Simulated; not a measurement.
Structures of equal composition on the (100) surface of alpha tin (Sn plane on top): 1x1 symmetric dihydride; 1x1 canted dihydride. The slabs share one bottom face, and each structure is named by its start. These are constructed structures in small cells; real faces may alloy, dewet or reconstruct in larger ones, and not all known structures of the face are among them. Slabs of about 12 Å, Fermi-Dirac smearing of 0.025 eV. Bottom of the slabs: dihydride, held. Relaxed from the named starts with such symmetry as they have, on meshes of like density; energies extrapolated to zero smearing; spin only where a row says so; no spin-orbit coupling, no U. Brackets mark spin-polarised runs, whose order is one that fits the cell. Where a second, spin-polarised start was run, the lower counts.

These are PBE (plane waves to 420 eV, PAW) values and carry that method's errors.

**Question.** Put the candidates in order of energy per 1x1 cell, lowest first, for PBE.

**Answer.** 1x1 canted dihydride (0.000 eV, gap 0.22 eV on the mesh), 1x1 symmetric dihydride (0.013 eV, gap 0.01 eV on the mesh, less than the smearing width)
